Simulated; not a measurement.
Pulling apart hcp Y on a (0001) plane

A periodic column of 6 atoms of hcp Y on a (0001) plane, 17.0 Å high with a cross-section of 11.59 Å², is opened rigidly by δ between two planes (Y and Y) that lie 2.84 Å apart in the crystal; no atom relaxes. E is the energy per area over the closed crystal. It reaches 1.86 J/m² at δ = 3.5 Å and 2.020 J/m² at 7 Å, which is taken as W, the work of separation into unrelaxed faces. Rose's binding relation, made for metals, has E = W·[1 - (1 + t)·exp(-t)] with t = δ/λ, so each row gives a t, and t should be a line through zero in δ. At large t a small error in W moves t much: 1 % in W is about 0.05 at t = 3. Calculation: PBE (plane waves to 420 eV, PAW). All rows share a 13×13×3 k mesh and Fermi-Dirac smearing of 0.1 eV (energies taken to zero smearing), without spin polarisation or spin-orbit coupling.

```
δ (Å)     t  E (J/m²)
-----  ----  --------
0.30   0.34     0.093
0.45   0.50     0.184
0.60   0.66     0.285
0.80   0.85     0.426
1.00   1.05     0.574
1.70      ?         ?
```

Q: Fit t against δ with a straight line, and predict the withheld value at δ = 1.70.

A: With u = δ - 0.63, the rows have u = -0.33000, -0.18000, -0.03000, 0.17000, 0.37000. Means: u 0, t 0.680. About the means, the sum of products is 0.31100 and the sum of squares of u is 0.30800; the slope is their ratio. Least squares gives t = 0.680 + 1.010·u. Residuals (row less fit): -0.007, 0.002, 0.010, -0.002, -0.004; standard error 0.008 (degrees of freedom: 3). The slope gives λ = 0.99 Å, and the line's value at δ = 0 is 0.04, where the relation has zero. The relation's largest opening stress is W/(e·λ) = 2.020/(2.718 × 0.99) × 10 = 8 GPa; the steepest step between computed openings has 8 GPa. At the withheld row, u = 1.07000, so t = 0.680 + 1.010 × 1.07000 = 1.761. The calculation gives 1.81, 0.049 above the prediction (3.3 % of the range of t in the table). The row lies outside the fitted rows, so this is an extrapolation.

 Openings of 0.15, 1.3, 2.2 and 2.8 Å were run too and aren't shown. Only series are tabulated where E rises all the way to W of 0.6 J/m² or more and the shown t lie near a line through zero, so the table doesn't show how often the relation holds.

In energy, the predicted t means E = 2.020 × [1 - (1 + 1.76)·exp(-1.76)] = 1.06 J/m², against 1.09 J/m² from the run.

Each row is one calculation, so residuals can be the form's limits or numerical noise.
